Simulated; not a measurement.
# Lattice constant a of rock-salt oxides and chalcogenides of divalent metals: r2SCAN against PBEsol

unnamed code (plane waves, PAW); cells keep the symmetry of their structure type. The program is a plane-wave DFT code; potentials: the later of its two PAW sets. Static lattice, each level relaxed to under 0.1 GPa.

Here x stands for PBEsol a and y for r2SCAN less PBEsol.

```
solid  PBEsol a (Å)  r2SCAN less PBEsol (Å)
-----  ------------  ----------------------
MgO           4.214                       ?
CaO           4.767                   0.028
SrO           5.122                   0.037
MgS           5.182                   0.021
MgSe          5.449                   0.023
CaSe          5.868                   0.067
TePb          6.443                   0.092
SrTe          6.607                   0.099
BaTe          6.942                   0.122
```

Question: Using a straight line, estimate the missing y at x = 4.214 from the other rows, showing the fit.

Answer: With u = x - 5.8, the rows have u = -1.0330, -0.6780, -0.6180, -0.3510, 0.0680, 0.6430, 0.8070, 1.1420. Means: u -0.0025000, y 0.0611. About the means, the sum of products is 0.20909 and the sum of squares of u is 4.4053; the slope is their ratio. Least squares gives y = 0.0612 + 0.04746·u. Residuals (row less fit): 0.0158, 0.0080, -0.0109, -0.0215, 0.0026, 0.0003, -0.0005, 0.0066; standard error 0.0126 (degrees of freedom: 6). The slope is 0.0475 with a standard error of 0.0060. At the withheld row, u = -1.5860, so y = 0.0612 + 0.04746 × (-1.5860) = -0.0141 Å. The calculation gives -0.010 Å, 0.0041 Å above the prediction (3.1 % of the range of y in the table). The row lies outside the fitted rows, so this is an extrapolation. From the scatter of the fitted rows alone, a prediction at this place has a standard error of 0.0164 Å, so the miss is 0.3 times that.

The rows are a random draw from the solids of this series computed here; series whose standard error about the line passes 12 to 30 % of the range of y, or with no trend, aren't shown in this form.
